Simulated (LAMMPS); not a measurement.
MD of GaN (wurtzite) at zero pressure, 896 atoms, as a liquid; each row is its own run.

Level of theory: classical MD, pair style sw, file GaN.sw; code LAMMPS.

```
T (K)  D(N) (cm²/s)
-----  ------------
2970        3.36e-5
3510       0.000115
3780       0.000160
4320       0.000278
```

Fit an Arrhenius law, ln y = a + b / x, to these rows (x is the first column, y the second) and predict the run at x = 3380.

Least squares gives a = -3.4342 and b = -20190. The slope times kB gives an activation energy of 1.74 eV. At x = 3380 the fit predicts 8.21e-5 cm²/s. The run itself gave (9.36 ± 0.09) × 10^-5 cm²/s, so the fit is 12 % low.

Caution: at ambient pressure real GaN sublimes or decomposes before or as it melts, so this liquid is the model's.

Caution (rows 2970; 3380; 3510; 3780): this liquid lies under the melting point of about 3890 K that GaN.sw gives, so it is undercooled.

Errors of D are the spread over four groups of atoms in one short run; a floor of about 5 %, a picked value, is safer.
